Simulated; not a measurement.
Consider a 16-atom cell of In(As,Sb) started in the zinc blende structure, site fractions As 0.250, Sb 0.750, short-range order -0.33 in the first shell of the mixed sites (0 is random, a negative value favours unlike neighbours), space group P-43m at the end, an ordered arrangement that its symmetry holds. Its start:

```xyz
16
Lattice="0.0000 6.5233 6.5233 6.5233 0.0000 6.5233 6.5233 6.5233 0.0000" Properties=species:S:1:pos:R:3 pbc="T T T"
In     0.0797     0.0797     0.0797
In     3.1820     3.1820     0.0797
In     3.1820     0.0797     3.1820
In     6.6030     3.1820     3.1820
In     0.0797     3.1820     3.1820
In     3.1820     6.6030     3.1820
In     3.1820     3.1820     6.6030
In     6.6030     6.6030     6.6030
As     1.6308     1.6308     1.6308
Sb     4.8925     4.8925     1.6308
Sb     4.8925     1.6308     4.8925
Sb     8.1542     4.8925     4.8925
Sb     1.6308     4.8925     4.8925
Sb     4.8925     8.1542     4.8925
Sb     4.8925     4.8925     8.1542
As     8.1542     8.1542     8.1542
```

The mixing enthalpy is taken against the end members in the zinc blende type, relaxed in the same cell and mesh.

Values marked by level come from PBE (plane waves to 420 eV, PAW); HSE06 (plane waves to 420 eV, PAW). Geometries and values that name no level are of the first. No spin–orbit coupling; with elements this heavy it can move edges by tenths of an eV. Its k-point mesh 4×4×4, Fermi–Dirac width 0.01 eV. HSE06 ran on meshes of its own (3×3×3); its edges and gaps are taken over the mesh and over extra points off it, mostly where PBE has its edges.

| end member | weight | volume per atom (Å³) | PBE gap (eV) |
|---|---|---|---|
| InAs | 0.250 | 29.65 | 0.00 |
| InSb | 0.750 | 36.43 | 0.00 |

Q: Predict the alloy's volume, bond lengths, mixing enthalpy and gap.

A: 
- volume per atom: 34.73 Å³
- In–Sb bonds: 2.859 Å on average, from 2.859 to 2.859 (24)
- As–In bonds: 2.729 Å on average, from 2.729 to 2.729 (8)
- mixing enthalpy per site of the mixed sublattice: 30 meV
- departure of the mean lattice parameter from Vegard's line: under 0.15 %, inside the noise of the relaxations
- PBE gap over the mesh and listed points off it: closed or nearly so
- HSE06 gap (3×3×3 mesh): closed
